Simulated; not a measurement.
Step 11 of a relaxation of a melt-quenched model of amorphous Si$_{24}$O$_{48}$Mo. It is a model cell: composition and starting density were chosen by hand, and all elements were melted together.

```
MoO48Si24
1.0
   10.33714     0.00000     0.00000
    0.00000    10.33714     0.00000
    0.00000     0.00000    10.33714
Si O Mo
24 48 1
Direct
  0.70817   0.36978   0.16503
  0.44155   0.04244   0.01526
  0.73416   0.45646   0.66083
  0.25865   0.17376   0.83339
  0.03180   0.21390   0.30394
  0.72957   0.31464   0.90708
  0.51191   0.71304   0.37416
  0.96888   0.95850   0.14391
  0.17852   0.26754   0.57270
  0.22479   0.46392   0.92601
  0.88639   0.23811   0.55555
  0.11546   0.48492   0.19998
  0.73246   0.01332   0.95083
  0.62621   0.56443   0.25386
  0.52055   0.16840   0.27764
  0.52140   0.50288   0.93970
  0.02469   0.74930   0.34188
  0.89269   0.71807   0.60118
  0.29801   0.34678   0.37618
  0.52004   0.95831   0.50460
  0.16513   0.69599   0.73897
  0.27481   0.81223   0.48318
  0.76000   0.97997   0.66947
  0.19190   0.92111   0.94835
  0.83544   0.98970   0.06733
  0.07562   0.62579   0.25636
  0.01290   0.70999   0.70109
  0.12273   0.49326   0.04419
  0.78798   0.36005   0.54339
  0.76161   0.48067   0.26866
  0.83022   0.86273   0.59183
  0.25172   0.71869   0.60778
  0.57907   0.47058   0.12976
  0.93958   0.85136   0.25617
  0.02480   0.35866   0.24106
  0.58575   0.98275   0.99972
  0.76668   0.93109   0.82023
  0.36751   0.48807   0.98369
  0.83681   0.11454   0.63808
  0.58181   0.48558   0.65681
  0.55669   0.67193   0.95705
  0.60091   0.72027   0.23735
  0.80502   0.35222   0.04469
  0.07682   0.89279   0.05096
  0.36185   0.94126   0.52480
  0.57739   0.34745   0.92727
  0.13735   0.84035   0.41043
  0.33092   0.92991   0.02345
  0.73887   0.15943   0.89770
  0.35796   0.73867   0.36896
  0.15849   0.05985   0.87770
  0.53830   0.55537   0.38762
  0.43729   0.12113   0.15343
  0.02933   0.28727   0.61111
  0.17573   0.22117   0.39813
  0.03158   0.09496   0.20247
  0.18912   0.55371   0.80124
  0.57674   0.81245   0.47577
  0.19979   0.80774   0.84255
  0.80377   0.37877   0.78454
  0.54785   0.05246   0.38005
  0.43482   0.27888   0.35304
  0.93734   0.68262   0.45399
  0.25812   0.17765   0.67241
  0.26864   0.39088   0.52628
  0.91708   0.18948   0.40693
  0.40036   0.13616   0.89290
  0.25793   0.44546   0.26348
  0.60728   0.00507   0.62731
  0.78630   0.60961   0.64375
  0.65698   0.23535   0.22933
  0.20654   0.31302   0.88217
  0.59800   0.63701   0.78490
```

Level of theory: PBE, scalar-relativistic without spin-orbit coupling (plane waves to 420 eV, PAW). Sampling: the zone centre alone; Fermi-Dirac width 0.02 eV; no spin polarisation.

### Question
List the forces that the calculation returns.

### Answer

```csv
atom,Fx,Fy,Fz
Si1,0.11,-0.02,0.02
Si2,0.03,-0.09,0.02
Si3,0.22,-0.19,-0.18
Si4,-0.05,-0.01,0.06
Si5,-0.03,0.04,0.02
Si6,0.10,-0.05,-0.07
Si7,0.07,0.00,-0.13
Si8,0.02,-0.01,0.01
Si9,-0.06,-0.06,0.01
Si10,0.18,0.13,0.08
Si11,-0.13,0.14,-0.10
Si12,0.06,0.02,-0.06
Si13,-0.15,0.06,0.01
Si14,0.07,0.04,-0.07
Si15,0.00,0.08,0.01
Si16,-0.14,0.22,-0.18
Si17,-0.09,-0.03,0.06
Si18,0.00,-0.06,-0.16
Si19,0.12,0.02,-0.16
Si20,0.11,-0.05,0.05
Si21,-0.01,0.01,-0.04
Si22,0.04,-0.04,0.00
Si23,-0.10,-0.03,0.04
Si24,-0.03,0.07,0.01
O25,0.01,-0.08,0.03
O26,-0.02,0.01,-0.02
O27,0.02,0.12,0.00
O28,-0.02,-0.01,0.01
O29,0.06,-0.03,0.07
O30,-0.03,0.02,0.02
O31,-0.01,-0.03,-0.01
O32,0.02,0.03,0.02
O33,-0.02,0.12,0.05
O34,0.01,0.02,0.00
O35,0.00,-0.06,0.02
O36,0.01,0.00,-0.02
O37,0.00,-0.02,-0.01
O38,-0.01,-0.20,0.07
O39,0.08,0.01,0.00
O40,-0.04,0.11,0.20
O41,-0.03,-0.09,-0.11
O42,-0.01,-0.03,0.05
O43,-0.07,-0.01,-0.09
O44,-0.02,-0.03,-0.05
O45,-0.05,0.01,-0.01
O46,-0.12,-0.08,0.06
O47,0.02,0.01,0.00
O48,0.01,0.06,0.03
O49,0.19,0.10,-0.04
O50,-0.04,0.01,0.02
O51,0.02,0.00,-0.01
O52,-0.01,0.01,0.07
O53,-0.01,0.02,-0.02
O54,0.06,0.02,0.04
O55,-0.01,0.03,0.01
O56,0.04,0.05,0.01
O57,-0.03,0.00,-0.08
O58,-0.04,0.00,0.04
O59,0.05,-0.09,0.03
O60,-0.12,0.04,0.02
O61,0.04,0.05,-0.02
O62,-0.06,-0.03,0.02
O63,0.01,0.04,0.04
O64,-0.01,0.02,-0.03
O65,-0.01,0.01,0.00
O66,0.04,-0.06,0.01
O67,0.01,0.02,-0.04
O68,-0.02,-0.04,0.10
O69,0.00,-0.01,-0.01
O70,0.09,-0.06,0.12
O71,-0.07,-0.06,0.07
O72,-0.01,-0.05,-0.05
Mo73,-0.27,-0.03,0.17
```
(forces in eV/Å)
